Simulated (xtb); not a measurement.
xtb 6.7.1, GFN1-xTB: Fe(OMe)(nacnac)(tmeda) (C[O][Fe]12([N](C)C(C)=CC(C)=[N]->1C)<-[N](C)(C)CC[N]->2(C)C), charge 0, multiplicity 5, 52 atoms. The geometry is a generated start, not checked to be a minimum at this level.

```yaml
method: GFN1-xTB
"--acc": 1 (default)
"--etemp (K)": 300 (default)
detailed input (--input): "none: ANC optimiser, Lindh (1995) Hessian, microcycle=20, maxdispl=1.0, hlow=0.01 (default)"
basis_functions: 150
valence_electrons: 122
```

Charge 0 and multiplicity 5 are set for this test and not shown to be the ground state. GFN-xTB has no spin term: --uhf 4 sets the occupations alone.

The structure is relaxed from this start with --opt LEVEL for the levels crude, sloppy, loose, lax, normal, tight, vtight, extreme, once each. Up to the end of the extreme run atoms move by at most 0.55 Å along an axis.

Task: What is the loosest level that ends within 1 meV of the extreme run, and how many cycles does it take?

Result: normal: 41 cycles against 63, ending 0.33 meV above.

```json
[
 {"level": "crude", "cycles": "6", "energy above the extreme run (meV)": "33", "gradient norm (eV/Å)": "0.14"},
 {"level": "sloppy", "cycles": "10", "energy above the extreme run (meV)": "18", "gradient norm (eV/Å)": "0.096"},
 {"level": "loose", "cycles": "12", "energy above the extreme run (meV)": "15", "gradient norm (eV/Å)": "0.077"},
 {"level": "lax", "cycles": "18", "energy above the extreme run (meV)": "7.4", "gradient norm (eV/Å)": "0.043"},
 {"level": "normal", "cycles": "41", "energy above the extreme run (meV)": "0.33", "gradient norm (eV/Å)": "0.022"},
 {"level": "tight", "cycles": "44", "energy above the extreme run (meV)": "0.20", "gradient norm (eV/Å)": "0.0082"},
 {"level": "vtight", "cycles": "61", "energy above the extreme run (meV)": "under 0.01", "gradient norm (eV/Å)": "0.0019"},
 {"level": "extreme", "cycles": "63", "energy above the extreme run (meV)": "—", "gradient norm (eV/Å)": "0.0024"}
]
```
